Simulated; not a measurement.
Starting structure for CH3 on the 1x1 (111) surface of fcc Al, one in a 2x2 cell, started at the site 'bridge Al-Al (span 2.9 Å)'.

```xyz
20
Lattice="5.7162 0.0000 0.0000 -2.8581 4.9504 0.0000 0.0000 0.0000 26.5000" Properties=species:S:1:pos:R:3 pbc="T T T"
Al     0.0000     1.6501     9.7631
Al    -1.4290     4.1253     9.7631
Al     2.8581     1.6501     9.7631
Al     1.4290     4.1253     9.7631
Al     1.4290     0.8251    12.1036
Al     0.0000     3.3002    12.1036
Al     4.2871     0.8251    12.1036
Al     2.8581     3.3002    12.1036
Al     0.0000     0.0000    14.3964
Al    -1.4290     2.4752    14.3964
Al     2.8581     0.0000    14.3964
Al     1.4290     2.4752    14.3964
Al     0.0000     1.6501    16.7369
Al    -1.4290     4.1253    16.7369
Al     2.8581     1.6501    16.7369
Al     1.4290     4.1253    16.7369
C      0.7145     0.4125    18.1369
H      1.7445     0.4125    18.5069
H      0.1995     1.3045    18.5069
H      0.1995    -0.4795    18.5069
```

The numbers are results of PBE (plane waves to 420 eV, PAW), not measurements.

Set-up: 20 atoms, 7.0 Å thick at the start under the adsorbate (thin: gaps and levels are the slab's own); mesh 6x6x1; 0.1 eV smearing; dipole correction on; 8 atoms held, the rest relaxed; no symmetry held; spin-polarised, no spin-orbit, no U, no dispersion correction. Held atoms (counted from 1): 1, 2, 3, 4, 5, 6, 7, 8.

Problem. Which atoms move most when this structure relaxes, how far, and what energy is gained?

Solution. the energy falls by 1.90 eV. The run ends with a moment of 0.0 μB a cell. At the end it is bonded to Al. In PBE it is, or lies within 0.03 eV of, the lowest of the starts that converged. Moves over a fifth of the largest (Å, atoms counted from 1):

| atom | Δx | Δy | Δz |
|---|---|---|---|
| H20 | 1.17 | -1.37 | 1.15 |
| H19 | 0.37 | -1.56 | 1.15 |
| C17 | 0.71 | -1.24 | 1.13 |
| H18 | 0.60 | -0.78 | 1.15 |
| Al14 | 0.00 | 0.00 | 0.52 |

Path of the relaxation:

| step | E − E_final (eV) | largest force component (eV/Å) |
|---|---|---|
| 1 | 1.897 | 2.027 |
| 4 | 0.690 | 0.246 |
| 7 | 0.374 | 0.363 |
| 10 | 0.078 | 0.266 |
| 14 | 0.005 | 0.110 |
| 17 | 0.001 | 0.005 |
| 22 | 0.001 | 0.016 |
| 25 | 0.000 | 0.021 |
